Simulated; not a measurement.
The reference is PbTiO₃ in the cubic perovskite structure (space group Pm-3m, No. 221; a = 3.936 Å).

It is then changed as follows: hydrostatic tension (pressure −2 GPa).

Levels (PAW, earlier PAW set): r2SCAN (500 eV, no spin-orbit coupling); HSE06 (420 eV, no SOC).

The geometry is relaxed with r2SCAN.

- r2SCAN band gap: 1.94 eV

With HSE06 at the same geometry, the band gap rises by 0.81 eV, from 1.94 eV to 2.75 eV.

Single points use the geometry relaxed with r2SCAN. Their cutoffs differ, which shifts pressures a little. HSE06 gaps are upper bounds (no full band path). Spin-orbit coupling, missing from the scalar runs, can matter with Pb. Load acts through the strain it causes; cell and atoms are relaxed under it. No phonon test of stability was made. All final runs are without spin polarisation. Many cubic perovskites are stable only at high temperature; tilts and polar distortions were not tested. This is not the structure that PbTiO3 has at room temperature and ambient pressure.
